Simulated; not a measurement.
Start of a relaxation of (ScN)6/(TaC)6 rock salt (001) superlattice on ScN:

```
CELL_PARAMETERS angstrom
      3.19008     0.00000     0.00000
      0.00000     3.19008     0.00000
      0.00000     0.00000    26.86442
ATOMIC_POSITIONS crystal
  Sc 0.00000 0.00000 0.00000
  N  0.50000 0.50000 0.00000
  Sc 0.50000 0.50000 0.08396
  N  0.00000 0.00000 0.08396
  Sc 0.00000 0.00000 0.16793
  N  0.50000 0.50000 0.16793
  Sc 0.50000 0.50000 0.25189
  N  0.00000 0.00000 0.25189
  Sc 0.00000 0.00000 0.33586
  N  0.50000 0.50000 0.33586
  Sc 0.50000 0.50000 0.41982
  N  0.00000 0.00000 0.41982
  Ta 0.00000 0.00000 0.50316
  C  0.50000 0.50000 0.50316
  Ta 0.50000 0.50000 0.58586
  C  0.00000 0.00000 0.58586
  Ta 0.00000 0.00000 0.66856
  C  0.50000 0.50000 0.66856
  Ta 0.50000 0.50000 0.75126
  C  0.00000 0.00000 0.75126
  Ta 0.00000 0.00000 0.83396
  C  0.50000 0.50000 0.83396
  Ta 0.50000 0.50000 0.91667
  C  0.00000 0.00000 0.91667
```

Computed with PBE (plane waves to 420 eV, PAW). Scalar-relativistic, without spin–orbit coupling; the runs are not spin-polarised. Its k-point mesh 12×12×2, Fermi–Dirac width 0.05 eV.

Held fixed: cell quantities a, b, angles; free forces relaxed under 0.02 eV/Å.

### Question
What does it relax into, and how much energy is released?

### Answer
The energy falls by 0.064 eV, and the end has space group P4/nmm, which the start had and the run cannot lower.

```
CELL_PARAMETERS angstrom
      3.19008     0.00000     0.00000
      0.00000     3.19008     0.00000
      0.00000     0.00000    26.87980
ATOMIC_POSITIONS crystal
  Sc 0.00000 0.00000 0.00184
  N  0.50000 0.50000 0.99916
  Sc 0.50000 0.50000 0.08502
  N  0.00000 0.00000 0.08398
  Sc 0.00000 0.00000 0.16827
  N  0.50000 0.50000 0.16781
  Sc 0.50000 0.50000 0.25155
  N  0.00000 0.00000 0.25201
  Sc 0.00000 0.00000 0.33481
  N  0.50000 0.50000 0.33585
  Sc 0.50000 0.50000 0.41799
  N  0.00000 0.00000 0.42066
  Ta 0.00000 0.00000 0.50250
  C  0.50000 0.50000 0.50266
  Ta 0.50000 0.50000 0.58541
  C  0.00000 0.00000 0.58527
  Ta 0.00000 0.00000 0.66761
  C  0.50000 0.50000 0.66886
  Ta 0.50000 0.50000 0.75222
  C  0.00000 0.00000 0.75097
  Ta 0.00000 0.00000 0.83441
  C  0.50000 0.50000 0.83456
  Ta 0.50000 0.50000 0.91732
  C  0.00000 0.00000 0.91716
```
